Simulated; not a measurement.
An input for AlN 18R (hccchc) (a stacking that need not occur in nature):

Input:
```yaml
crystal:
  lattice:
    - [3.113471054, 0.0, 0.0]
    - [-1.556735527, 2.696345026, -0.000000019]
    - [0.0, -0.00000032, 45.758492179]
  atoms:
    - { symbol: Al, position: [0.0, 0.0, 0.0] }
    - { symbol: N, position: [0.0, 0.0, 0.0416667] }
    - { symbol: Al, position: [0.6666667, 1.3333333, 0.0555556] }
    - { symbol: N, position: [0.6666667, 1.3333333, 0.0972222] }
    - { symbol: Al, position: [0.3333333, 0.6666667, 0.1111111] }
    - { symbol: N, position: [0.3333333, 0.6666667, 0.1527778] }
    - { symbol: Al, position: [0.0, 0.0, 0.1666667] }
    - { symbol: N, position: [0.0, 0.0, 0.2083333] }
    - { symbol: Al, position: [0.6666667, 1.3333333, 0.2222222] }
    - { symbol: N, position: [0.6666667, 1.3333333, 0.2638889] }
    - { symbol: Al, position: [0.0, 0.0, 0.2777778] }
    - { symbol: N, position: [0.0, 0.0, 0.3194444] }
    - { symbol: Al, position: [0.3333333, 0.6666667, 0.3333333] }
    - { symbol: N, position: [0.3333333, 0.6666667, 0.375] }
    - { symbol: Al, position: [0.0, 0.0, 0.3888889] }
    - { symbol: N, position: [0.0, 0.0, 0.4305556] }
    - { symbol: Al, position: [0.6666667, 1.3333333, 0.4444444] }
    - { symbol: N, position: [0.6666667, 1.3333333, 0.4861111] }
    - { symbol: Al, position: [0.3333333, 0.6666667, 0.5] }
    - { symbol: N, position: [0.3333333, 0.6666667, 0.5416667] }
    - { symbol: Al, position: [0.0, 0.0, 0.5555556] }
    - { symbol: N, position: [0.0, 0.0, 0.5972222] }
    - { symbol: Al, position: [0.3333333, 0.6666667, 0.6111111] }
    - { symbol: N, position: [0.3333333, 0.6666667, 0.6527778] }
    - { symbol: Al, position: [0.6666667, 1.3333333, 0.6666667] }
    - { symbol: N, position: [0.6666667, 1.3333333, 0.7083333] }
    - { symbol: Al, position: [0.3333333, 0.6666667, 0.7222222] }
    - { symbol: N, position: [0.3333333, 0.6666667, 0.7638889] }
    - { symbol: Al, position: [0.0, 0.0, 0.7777778] }
    - { symbol: N, position: [0.0, 0.0, 0.8194444] }
    - { symbol: Al, position: [0.6666667, 1.3333333, 0.8333333] }
    - { symbol: N, position: [0.6666667, 1.3333333, 0.875] }
    - { symbol: Al, position: [0.3333333, 0.6666667, 0.8888889] }
    - { symbol: N, position: [0.3333333, 0.6666667, 0.9305556] }
    - { symbol: Al, position: [0.6666667, 1.3333333, 0.9444444] }
    - { symbol: N, position: [0.6666667, 1.3333333, 0.9861111] }
basis:
  ecutwfc: 420
  ecutrho_ratio: 4
  xc_grid: 2
kpoints:
  mp_grid: { grid: [9, 9, 1] }
hamiltonian:
  xc: pbe
  dispersion: none
  pseudopotentials: { kind: paw }
scf:
  n_extra_bands: 14
  occupations: { method: fermi_dirac, width: 0.01 }
output:
  forces: true
  stress: true
  eigenstates:
    kpoints:
      - [0, 0, 0]
      - [0.5, 0, 0]
      - [0.5, 0, 0.5]
    e_range: [-4.0, 6.0]
    localisation: true
relax:
  f_tol: 0.01
  max_steps: 60
  cell: { stress_tol: 0.03 }
```

Method: PBE (plane waves to 420 eV, PAW). Scalar-relativistic, without spin–orbit coupling. Its k-point mesh 9×9×1, Fermi–Dirac width 0.01 eV.

Write the closing report of this run, without the band table and long remarks, to eight decimals at most.


```
SCF converged after 8 iterations
Free energy (F): -16636.039449 eV
Harris-Foulkes:  -16636.039449 eV  (|F-HF|=0.00e0)
Internal energy: -16636.039449 eV  (E = F + TS)
E sigma→0 (E₀):  -16636.039449 eV
Fermi energy:    8.672070 eV
--- Per-component energies (eV) ---
  E_band       = 248.069978
  E_kinetic    = 2853.111901
  E_local      = -4054.883016  (includes V_loc(G=0)·N_el)
  E_nonlocal   = 995.200312
  E_hartree    = 1403.988159
  E_xc         = -1828.200485
  E_vxc        = -1936.997155  (∫ρ·V_xc dr)
  E_paw        = -10710.610830  (= ΣΔE_a)
  E_vpaw       = -416.340121  (= ΣTr[D̂ρ^β])
  E_aug_tail   = 0.001753  (compensation charges beyond the density's cutoff)
  E_ewald      = -5294.647243
  E_smearing   = 0.000000  (= −TS)
  E_closure    = 0.000000  (closes the sum)
  Σ components = -16636.039449   (vs F -16636.039449, Δ=0.00e0)
--- Forces (eV/Å), atoms counted from 1 ---
  atom   1  Al     0.00000000    0.00000000    -0.00013478
  atom   2  N     0.00000000     0.00000000     0.00037647
  atom   3  Al    0.00000000    0.00000000    -0.00051488
  atom   4  N      0.00000000    0.00000000    -0.00013894
  atom   5  Al    0.00000000    0.00000000    -0.00014303
  atom   6  N      0.00000000    0.00000000    -0.00021445
  atom   7  Al    0.00000000     0.00000000     0.00024834
  atom   8  N      0.00000000     0.00000000     0.00009359
  atom   9  Al     0.00000000     0.00000000     0.00037152
  atom  10  N      0.00000000     0.00000000     0.00038843
  atom  11  Al     0.00000000    0.00000000    -0.00051330
  atom  12  N     0.00000000     0.00000000     0.00018095
  atom  13  Al     0.00000000    0.00000000    -0.00013478
  atom  14  N      0.00000000     0.00000000     0.00037647
  atom  15  Al    0.00000000    0.00000000    -0.00051488
  atom  16  N      0.00000000    0.00000000    -0.00013894
  atom  17  Al    0.00000000    0.00000000    -0.00014303
  atom  18  N      0.00000000    0.00000000    -0.00021445
  atom  19  Al     0.00000000     0.00000000     0.00024834
  atom  20  N     0.00000000     0.00000000     0.00009359
  atom  21  Al    0.00000000     0.00000000     0.00037152
  atom  22  N      0.00000000     0.00000000     0.00038843
  atom  23  Al     0.00000000    0.00000000    -0.00051330
  atom  24  N     0.00000000     0.00000000     0.00018095
  atom  25  Al     0.00000000    0.00000000    -0.00013478
  atom  26  N     0.00000000     0.00000000     0.00037647
  atom  27  Al    0.00000000    0.00000000    -0.00051488
  atom  28  N      0.00000000    0.00000000    -0.00013894
  atom  29  Al    0.00000000    0.00000000    -0.00014303
  atom  30  N      0.00000000    0.00000000    -0.00021445
  atom  31  Al     0.00000000     0.00000000     0.00024834
  atom  32  N     0.00000000     0.00000000     0.00009359
  atom  33  Al    0.00000000     0.00000000     0.00037152
  atom  34  N      0.00000000     0.00000000     0.00038843
  atom  35  Al     0.00000000    0.00000000    -0.00051330
  atom  36  N     0.00000000     0.00000000     0.00018095
  max |Σ_I F_I| component: 2.86e-7 eV/Å
--- Stress (GPa, compression-positive) ---
       -0.001007      0.000000       0.000000
       0.000000      -0.001007       0.000000
        0.000000       0.000000       0.003999
  P = ⅓ Tr σ = 0.0007 GPa (0.007 kbar)
--- Relaxed structure (5 steps of the walk, 5 accepted, 2 SCFs on fresh bases) ---
  F+E_penalty+E_count = -16636.03944899 eV   max|allowed force component| = 5.149e-4 eV/Å   (the final SCF, on the basis selected at the relaxed cell)
  cell:  # Å, volume = 383.9308 Å³
    - [3.11818336, 0.0, 0.0]
    - [-1.55909168, 2.70042600, 0.0]
    - [0.0, 1.21599009e-9, 45.59519505]
  atoms:
    - { symbol: Al, position: [0.0, 0.0, -2.65964570e-5] }
    - { symbol: N, position: [0.0, 0.0, 0.04168816] }
    - { symbol: Al, position: [0.66666667, 1.33333333, 0.05522695] }
    - { symbol: N, position: [0.66666667, 1.33333333, 0.09717801] }
    - { symbol: Al, position: [0.33333333, 0.66666667, 0.11094532] }
    - { symbol: N, position: [0.33333333, 0.66666667, 0.15289094] }
    - { symbol: Al, position: [0.0, 0.0, 0.16664539] }
    - { symbol: N, position: [0.0, 0.0, 0.20858540] }
    - { symbol: Al, position: [0.66666667, 1.33333333, 0.22234157] }
    - { symbol: N, position: [0.66666667, 1.33333333, 0.26405727] }
    - { symbol: Al, position: [0.0, 0.0, 0.27759414] }
    - { symbol: N, position: [0.0, 0.0, 0.31954011] }
    - { symbol: Al, position: [0.33333333, 0.66666667, 0.33330674] }
    - { symbol: N, position: [0.33333333, 0.66666667, 0.37502149] }
    - { symbol: Al, position: [0.0, 0.0, 0.38856028] }
    - { symbol: N, position: [0.0, 0.0, 0.43051134] }
    - { symbol: Al, position: [0.66666667, 1.33333333, 0.44427865] }
    - { symbol: N, position: [0.66666667, 1.33333333, 0.48622428] }
    - { symbol: Al, position: [0.33333333, 0.66666667, 0.49997873] }
    - { symbol: N, position: [0.33333333, 0.66666667, 0.54191874] }
    - { symbol: Al, position: [0.0, 0.0, 0.55567490] }
    - { symbol: N, position: [0.0, 0.0, 0.59739060] }
    - { symbol: Al, position: [0.33333333, 0.66666667, 0.61092747] }
    - { symbol: N, position: [0.33333333, 0.66666667, 0.65287345] }
    - { symbol: Al, position: [0.66666667, 1.33333333, 0.66664007] }
    - { symbol: N, position: [0.66666667, 1.33333333, 0.70835482] }
    - { symbol: Al, position: [0.33333333, 0.66666667, 0.72189362] }
    - { symbol: N, position: [0.33333333, 0.66666667, 0.76384468] }
    - { symbol: Al, position: [0.0, 0.0, 0.77761199] }
    - { symbol: N, position: [0.0, 0.0, 0.81955761] }
    - { symbol: Al, position: [0.66666667, 1.33333333, 0.83331206] }
    - { symbol: N, position: [0.66666667, 1.33333333, 0.87525207] }
    - { symbol: Al, position: [0.33333333, 0.66666667, 0.88900823] }
    - { symbol: N, position: [0.33333333, 0.66666667, 0.93072394] }
    - { symbol: Al, position: [0.66666667, 1.33333333, 0.94426081] }
    - { symbol: N, position: [0.66666667, 1.33333333, 0.98620678] }
```

Cost: roughly 5 core-minutes.
